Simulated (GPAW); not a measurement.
A self-consistent single point of Rb (Im-3m, 1 atom in the cell) with GPAW

Method of the run: PBE, GPAW PAW datasets PBE (gpaw-data 1.0.1) (plane waves; GPAW 25.7.0).

Input:

```python
from ase import Atoms
from ase.units import GPa
from gpaw import GPAW, PW

atoms = Atoms(['Rb'],
              cell=[[-2.782625, 2.782625, 2.782625],
                    [2.782625, -2.782625, 2.782625],
                    [2.782625, 2.782625, -2.782625]],
              scaled_positions=[[0.000000, 0.000000, 0.000000]],
              pbc=True)

calc = GPAW(mode=PW(600),
            xc='PBE',
            kpts=(11, 11, 11),
            occupations={'name': 'methfessel-paxton', 'width': 0.272, 'order': 0},
            nbands=-9,
            convergence={'forces': 0.001},
            symmetry={'symmorphic': False, 'tolerance': 0.0005},
            maxiter=150)

atoms.calc = calc

energy = atoms.get_potential_energy()
print('Energy (eV):', round(energy, 6))
forces = atoms.get_forces()
print('Forces (eV/Ang):')
print(forces.round(5))
stress = atoms.get_stress()
print('Stress (GPa, Voigt):', (stress / GPa).round(4))
```

Log, with long lists cut:

```
Input parameters:
  convergence: {forces: 0.001}
  kpts: [11 11 11]
  maxiter: 150
  mode: {ecut: 600.0,
         name: pw}
  nbands: -9
  occupations: {name: methfessel-paxton,
                order: 0,
                width: 0.272}
  symmetry: {symmorphic: False,
             tolerance: 0.0005}
  xc: PBE

species:
  Rb:
    name: Rubidium
    Z: 37.0
    valence: 9
    core: 28
    charge: 0.0
    file: Rb.PBE.gz

    # Using partial waves for Rb as LCAO basis

Reference energy: -81103.352423  # eV

Spin-paired calculation

Convergence criteria:
 Maximum [total energy] change in last 3 cyles: 0.0005 eV / valence electron
 Maximum integral of absolute [dens]ity change: 0.0001 electrons / valence electron
 Maximum integral of absolute [eigenst]ate change: 4e-08 eV^2 / valence electron
 Maximum change in the atomic [forces] across last 2 cycles: 0.001 eV/Ang OR
Maximum error relative to the maximum force is below inf
 Maximum number of scf [iter]ations: 150

Symmetries present (total): 48
Symmetries with fractional translations: 0
1331 k-points: 11 x 11 x 11 Monkhorst-Pack grid
56 k-points in the irreducible part of the Brillouin zone
       k-points in crystal coordinates                weights
   0:     0.00000000    0.00000000    0.00000000          1/1331
   1:     0.09090909    0.00000000    0.00000000         12/1331
   2:     0.09090909    0.09090909   -0.09090909          6/1331
   [... 7 lines left out ...]
          ...
  55:     0.45454545    0.45454545    0.45454545          8/1331

Wave functions: Plane wave expansion
  Cutoff energy: 600.000 eV
  Number of coefficients (min, max): 2844, 2899
  Pulay-stress correction: 0.000000 eV/Ang^3 (de/decut=0.000000)

Occupation numbers: Methfessel-Paxton:
  width: 0.2720  # eV
  order: 0

Eigensolver

Densities:
  Coarse grid: 28*28*28 grid
  Fine grid: 56*56*56 grid
  Total Charge: 0.000000

Density mixing:
  Method: separate
  Backend: pulay
  Linear mixing parameter: 0.05
  old densities: 5
  Damping of long wavelength oscillations: 50

Hamiltonian:
  XC and Coulomb potentials evaluated on a 56*56*56 grid
  External potential:
    NoExternalPotential

XC parameters: PBE with 2 nearest neighbor stencil

Number of atoms: 1
Number of atomic orbitals: 5
Number of bands in calculation: 13
Number of valence electrons: 9
Bands to converge: occupied

Density initialized from atomic densities
  5 bands from LCAO basis set
  8 bands from random numbers

Atomic positions and initial magnetic moments

Positions:
   0 Rb     0.000000    0.000000    0.000000    ( 0.0000,  0.0000,  0.0000)

Unit cell:
           periodic     x           y           z      points  spacing
  1. axis:    yes   -2.782625    2.782625    2.782625    28     0.1405
  2. axis:    yes    2.782625   -2.782625    2.782625    28     0.1405
  3. axis:    yes    2.782625    2.782625   -2.782625    28     0.1405

  Lengths:   4.819648   4.819648   4.819648
  Angles:  109.471221 109.471221 109.471221

Effective grid spacing dv^(1/3) = 0.1578

     iter     time        total  log10-change:
                         energy   eigst   dens  force
iter:   1 --:--:--    -1.050776
iter:   2 --:--:--    -1.029257   -2.72  -1.34
iter:   3 --:--:--    -0.901999   -2.23  -1.37
iter:   4 --:--:--    -0.901388   -3.89  -1.81
iter:   5 --:--:--    -0.904556c  -3.47  -1.76
iter:   6 --:--:--    -0.904574c  -4.19  -2.43
iter:   7 --:--:--    -0.904880c  -4.77  -3.04
iter:   8 --:--:--    -0.904580c  -4.79  -2.79
iter:   9 --:--:--    -0.904580c  -6.54  -4.03c
iter:  10 --:--:--    -0.904580c  -7.86c -4.40c
iter:  11 --:--:--    -0.904580c  -9.16c -4.53c -23.08c

Converged after 11 iterations.

Dipole moment: (-0.000000, -0.000000, 0.000000) |e|*Ang

Energy contributions relative to reference atoms: (reference = -81103.352423)

Kinetic:         +1.525453
Potential:       -1.249109
External:        +0.000000
XC:              -1.147302
Entropy (-ST):   -0.032323
Local:           -0.017460
SIC:             +0.000000
--------------------------
Free energy:     -0.920741
Extrapolated:    -0.904580

Showing only first 2 kpts
 Kpt  Band  Eigenvalues  Occupancy
  0     2    -11.54095    2.00000
  0     3    -11.54095    2.00000
  0     4     -0.66899    2.00000
  0     5      5.10504    0.00000

  1     2    -11.54400    2.00000
  1     3    -11.54096    2.00000
  1     4     -0.56640    2.00000
  1     5      4.94806    0.00000

Fermi level: 1.37526

No gap
No difference between direct/indirect transitions
Energy (eV): -0.90458

Forces in eV/Ang:
  0 Rb    0.00000   -0.00000   -0.00000

Stress tensor:
    -0.001035     0.000000    -0.000000
     0.000000    -0.001035    -0.000000
    -0.000000    -0.000000    -0.001035
Stress (GPa, Voigt): [-0.1659 -0.1659 -0.1659 -0.     -0.      0.    ]
```

The run converged in 11 iterations. GPAW prints stress with tension positive.

The starting cell has typed, rounded lattice constants, without a prior relaxation at this level. Its lattice was rescaled by a random factor within 2.5 % of one.
